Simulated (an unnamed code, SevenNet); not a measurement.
For LaWN3 (R3c, No. 161, 10 atoms in the cell; start mp-989524), the machine-learned potential SevenNet-l3i5 (trained on PBE and PBE+U data) gives:

| Quantity | Result |
|---|---|
| equilibrium lattice constant a | 5.719 Å |
| c axis length | 14.002 Å |

**Question.** What does LDA (unnamed code, PAW) give for the same quantities?

**Answer.** 
- lattice constant a: 5.614 Å (falls by 1.8 %)
- lattice parameter c: 13.618 Å (shrinks by 2.7 %)

Changes are worked out from the printed values.

Unless a cell is named, each level is at its own relaxed cell (SevenNet-l3i5 13.22, LDA 12.39 Å³/atom).

Levels without +SOC leave out spin–orbit coupling, which shifts energies and cells of such heavy elements.

Caveats: the relaxation could not lower the start's symmetry, so the cell can be a saddle point above a distorted one (SevenNet-l3i5). The unnamed code's density-functional and Hartree–Fock values are scalar-relativistic unless marked +SOC, with PAW data made under PBE.

A start named mp-… is a Materials Project structure, which need not be a measured phase.
